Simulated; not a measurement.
```yaml
crystal:
  lattice:
    - [4.70478, 0.00000, 0.00000]
    - [0.00000, 4.70478, 0.00000]
    - [0.00000, 0.00000, 61.12631]
  atoms:
    - { symbol: Hg, position: [0.00000, 0.00000, 0.00667] }
    - { symbol: Se, position: [0.50000, 0.00000, 0.03026] }
    - { symbol: Hg, position: [0.50000, 0.50000, 0.05356] }
    - { symbol: Se, position: [0.00000, 0.50000, 0.07665] }
    - { symbol: Hg, position: [0.00000, 0.00000, 0.09990] }
    - { symbol: Se, position: [0.50000, 0.00000, 0.12311] }
    - { symbol: Hg, position: [0.50000, 0.50000, 0.14635] }
    - { symbol: Se, position: [0.00000, 0.50000, 0.16957] }
    - { symbol: Hg, position: [0.00000, 0.00000, 0.19277] }
    - { symbol: Se, position: [0.50000, 0.00000, 0.21596] }
    - { symbol: Hg, position: [0.50000, 0.50000, 0.23914] }
    - { symbol: Se, position: [0.00000, 0.50000, 0.26232] }
    - { symbol: Hg, position: [0.00000, 0.00000, 0.28550] }
    - { symbol: Se, position: [0.50000, 0.00000, 0.30868] }
    - { symbol: Hg, position: [0.50000, 0.50000, 0.33187] }
    - { symbol: Se, position: [0.00000, 0.50000, 0.35507] }
    - { symbol: Hg, position: [0.00000, 0.00000, 0.37829] }
    - { symbol: Se, position: [0.50000, 0.00000, 0.40153] }
    - { symbol: Hg, position: [0.50000, 0.50000, 0.42474] }
    - { symbol: Se, position: [0.00000, 0.50000, 0.44799] }
    - { symbol: Hg, position: [0.00000, 0.00000, 0.47108] }
    - { symbol: Se, position: [0.50000, 0.00000, 0.49438] }
    - { symbol: Hg, position: [0.50000, 0.50000, 0.51797] }
    - { symbol: Te, position: [0.00000, 0.50000, 0.54493] }
    - { symbol: Hg, position: [0.00000, 0.00000, 0.57201] }
    - { symbol: Te, position: [0.50000, 0.00000, 0.59928] }
    - { symbol: Hg, position: [0.50000, 0.50000, 0.62643] }
    - { symbol: Te, position: [0.00000, 0.50000, 0.65361] }
    - { symbol: Hg, position: [0.00000, 0.00000, 0.68077] }
    - { symbol: Te, position: [0.50000, 0.00000, 0.70795] }
    - { symbol: Hg, position: [0.50000, 0.50000, 0.73513] }
    - { symbol: Te, position: [0.00000, 0.50000, 0.76232] }
    - { symbol: Hg, position: [0.00000, 0.00000, 0.78951] }
    - { symbol: Te, position: [0.50000, 0.00000, 0.81669] }
    - { symbol: Hg, position: [0.50000, 0.50000, 0.84387] }
    - { symbol: Te, position: [0.00000, 0.50000, 0.87103] }
    - { symbol: Hg, position: [0.00000, 0.00000, 0.89821] }
    - { symbol: Te, position: [0.50000, 0.00000, 0.92536] }
    - { symbol: Hg, position: [0.50000, 0.50000, 0.95263] }
    - { symbol: Te, position: [0.00000, 0.50000, 0.97971] }
```

Level of theory: PBE (plane waves to 420 eV, PAW). No spin–orbit coupling; with elements this heavy it can move edges by tenths of an eV. Its k-point mesh 7×7×1, Fermi–Dirac width 0.01 eV.

**Question.** This cell holds two materials in layers. Name them, and give its gap.

**Answer.** A (001) superlattice of 11 double layers of HgSe and 9 of HgTe (both in the zinc blende type), in-plane lattice that of HgTe; the cell holds Hg20Se11Te9.
strain of bulk HgSe held on this lattice, in plane and along the normal: +6.28 %, then -9.41 %
PBE gap of the superlattice over the mesh and listed points off it: under 0.05 eV
